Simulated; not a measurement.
Structures of equal composition on the (0001) surface of wurtzite CdSe (Cd plane on top): 2x2 Si adatom at H3; 2x2 Si adatom at T4. The slabs share one bottom face, and each structure is named by its start. These are constructed structures in small cells; real faces may alloy, dewet or reconstruct in larger ones, and not all known structures of the face are among them. Slabs of about 15 Å with all that they carry, Fermi-Dirac smearing of 0.025 eV. Bottom of the slabs: H caps on 2 of the 4 sites per 2x2 cell. Relaxed from the named starts with such symmetry as they have, on meshes of like density; energies extrapolated to zero smearing; gaps are those of the whole slab on a 3x3 mesh, where the smearing partly fills the edge states, and may close between its points; no spin-orbit coupling, no U. Spin-polarised runs, if any, are marked in brackets, and their order is one that fits the cell; the others ran without spin. Where a second, spin-polarised start was run, the lower counts.

Host crystal: wurtzite CdSe, with a band gap (PBE, scalar-relativistic without spin-orbit coupling).

Level of theory: PBE (plane waves to 420 eV, PAW).

Question: Order them by energy per 1x1 cell (lowest first) at the level PBE.

Answer: 2x2 Si adatom at T4 (0.000 eV, a narrow gap of 0.05 eV by band count), 2x2 Si adatom at H3 (0.117 eV, a narrow gap of 0.12 eV by band count)
